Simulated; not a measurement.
W on monolayer 1H WS2, one in a 3x3 cell, energies for each (79.2 Å²). Energies are against an atom of bcc W, without zero-point or thermal terms; each row is named by its start.

Host crystal: monolayer 1H WS2, with a band gap (PBE, scalar-relativistic without spin-orbit coupling).

These are PBE (plane waves to 420 eV, PAW) values and carry that method's errors.

Slab: 28 atoms; k 2x2x1, smearing 0.01 eV, dipole-corrected; 1 atoms held, the rest relaxed; each run with such symmetry as its start has; spin-polarised, no spin-orbit, no U, no dispersion correction.

A negative adsorption energy means that the adsorbate is more stable on the surface than in its reference. Starts that drift may end in the same place. Heights count from the host atoms within 0.3 Å of the top one.

| starting site | E_ads (eV) | height (Å) | nearest host atom (Å) | bonded to | change of the vacuum step (eV) | lateral drift (Å) | moment (μB) |
|---|---|---|---|---|---|---|---|
| top S | 7.73 | 2.48 | S 2.47 | S | -0.29 | 0.0 | 6.0 |
| over W at depth 1.6 Å | 7.04 | 1.48 | S 2.40 | 3 S + W | 0.14 | 0.0 | 6.0 |
| hollow S-S-S | ? | ? | S 2.50 | 3 S | ? | 0.0 | 6.0 |
| bridge S-S (span 3.2 Å) | 7.04 | 1.48 | S 2.39 | 3 S + W | 0.14 | 0.9 | 6.0 |

Q: Complete the blanks.

A: 
- hollow S-S-S, E_ads (eV): 7.42
- hollow S-S-S, height (Å): 1.71
- hollow S-S-S, change of the vacuum step (eV): -0.16
